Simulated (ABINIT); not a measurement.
ABINIT run on LaAlO3 (Pm-3m, 5 atoms in the cell): self-consistent single point.

Method: PBE, PAW (JTH v2.0 PBE PAW) (plane waves; ABINIT).

```xyz
5
Lattice="3.8662 0.0000 0.0000 0.0000 3.8662 0.0000 0.0000 0.0000 3.8662" Properties=species:S:1:pos:R:3 pbc="T T T"
La     1.9331     1.9331     1.9331
Al     0.0000     0.0000     0.0000
O      0.0000     1.9331     0.0000
O      1.9331     0.0000     0.0000
O      0.0000     0.0000     1.9331
```

Reference input (self-consistent single point, DFT, PBE, plane waves, PAW (JTH v2.0 PBE PAW)): pseudos = [La.GGA_PBE-JTH.xml, Al.GGA_PBE-JTH.xml, O.GGA_PBE-JTH.xml]; ecut = 26 Ha; pawecutdg = 52 Ha; pawxcdev = 0; occopt = 1; ngkpt = 6 6 6; nshiftk = 1; shiftk = 0 0 0; potentials = JTH v2.0 PBE PAW; nband = 18; kptopt = 1; nstep = 60. This run's input differs from it in these lines:

```diff
@@ -18,4 +18,4 @@
          0.0000000000    0.0000000000    0.5000000000
-ecut 26
-pawecutdg 52
+ecut 52
+pawecutdg 104
 pawxcdev 0
```

Output, abridged:

```
--- !BeginCycle
solver: {iscf: 17, nstep: 60, nline: 4, wfoptalg: 10, }
tolerances: {tolvrs: 1.00E-10, }
...

     iter   Etot(hartree)      deltaE(h)  residm     nres2
 ETOT  1  -74.060442661128    -7.406E+01 2.409E+00 4.664E+03
 ETOT  2  -92.738365377665    -1.868E+01 8.109E+00 6.747E+03
 ETOT  3  -85.504750545536     7.234E+00 2.399E+00 2.035E+03
 ETOT  4  -84.248561219713     1.256E+00 6.369E-01 7.171E+02
 ETOT  5  -83.644662375868     6.039E-01 2.100E-01 3.967E+02
   [... 13 lines left out ...]
 ETOT 19  -82.929776902504    -9.067E-12 4.932E-04 1.122E-07
 ETOT 20  -82.929776902462     4.198E-11 1.260E-04 3.645E-08
 ETOT 21  -82.929776902444     1.799E-11 1.555E-04 2.295E-10
 ETOT 22  -82.929776902445    -1.506E-12 5.309E-05 2.630E-11
 At SCF step   22       nres2   =  2.63E-11 < tolvrs=  1.00E-10 =>converged.

 Cartesian components of stress tensor (hartree/bohr^3)
  sigma(1 1)=  2.37191179E-04  sigma(3 2)=  0.00000000E+00
  sigma(2 2)=  2.37191179E-04  sigma(3 1)=  0.00000000E+00
  sigma(3 3)=  2.37191179E-04  sigma(2 1)=  0.00000000E+00

 ----iterations are completed or convergence reached----

 reduced coordinates (array xred) for    5 atoms
       0.500000000000      0.500000000000      0.500000000000
       0.000000000000      0.000000000000      0.000000000000
       0.000000000000      0.500000000000      0.000000000000
       0.500000000000      0.000000000000      0.000000000000
       0.000000000000      0.000000000000      0.500000000000
 cartesian forces (eV/Angstrom) at end:
    1     -0.00000000000000    -0.00000000000000    -0.00000000000000
   [... lines left out ...]
 Fermi (or HOMO) energy (hartree) =   0.20447   Average Vxc (hartree)=  -0.42562
 Fermi (or HOMO) energy (eV) =   5.56382   Average Vxc (eV)= -11.58161
   [... lines left out ...]
local_psp           : -4.65674339044480E+01
total_energy        : -8.29297766637247E+01
total_energy_eV     : -2.25663398622068E+03
...

-Cartesian components of stress tensor (GPa)         [Pressure= -6.9784E+00 GPa]
- sigma(1 1)=  6.97840423E+00  sigma(3 2)=  0.00000000E+00
- sigma(2 2)=  6.97840423E+00  sigma(3 1)=  0.00000000E+00
- sigma(3 3)=  6.97840423E+00  sigma(2 1)=  0.00000000E+00

 Calculation completed.
```

The run converged in 22 iterations. Against the reference run the free energy goes down by 14.8 meV/atom, the pressure goes from -7.42 to -6.98 GPa and the gap on the mesh moves little (3.403 to 3.405 eV).

The starting cell comes from a database of computed structures (which also holds hypothetical and non-ambient phases and stackings), without a prior relaxation at this level. Its lattice was rescaled by a random factor within 2.5 % of one.

Cost on one core of a shared machine: roughly 4 min.
